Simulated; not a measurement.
Take Nb$_{2}$O$_{5}$ (space group C2/m, No. 12; a cell from a computed database, its experimental status unchecked) as the base.

```
CELL_PARAMETERS angstrom
      6.43355    -1.91016     0.00000
      6.43355     1.91016     0.00000
     -0.04603     0.00000     3.95977
ATOMIC_POSITIONS crystal
  Nb 0.85338 0.85338 0.93715
  Nb 0.14662 0.14662 0.06285
  O  0.85112 0.85112 0.48679
  O  0.14888 0.14888 0.51321
  O  0.00000 0.00000 0.00000
  O  0.68484 0.68484 0.00380
  O  0.31516 0.31516 0.99620
```

Cartesian axes are those of the cell as printed.

All numbers come from PBEsol (plane waves to 420 eV, PAW, scalar-relativistic without spin-orbit coupling), earlier PAW set.

Modification: the cell is scaled by 0.9902 in all directions, atoms relaxed at fixed cell.

Problem. Predict the stress tensor and what it implies for the stiffness.

Solution. Stress of the strained cell less that of the base (GPa, compression positive):
```
   5.58    0.00   -0.03
   0.00    5.63    0.00
  -0.03    0.00    4.60
```

Then B = −ΔP/(ΔV/V₀) with ΔV/V₀ = -0.0291 gives secant stiffness values (nonlinear terms included at this strain): B (at held cell shape, above the free-shape value) ≈ 181 GPa.

As a check, the harmonic strain energy −½ V₀ Δσ:ε is 6.7 meV/atom; the computed energy rise is 6.4 meV/atom.

Whether these cells are dynamically stable was not tested.

The program is an electronic-structure code.
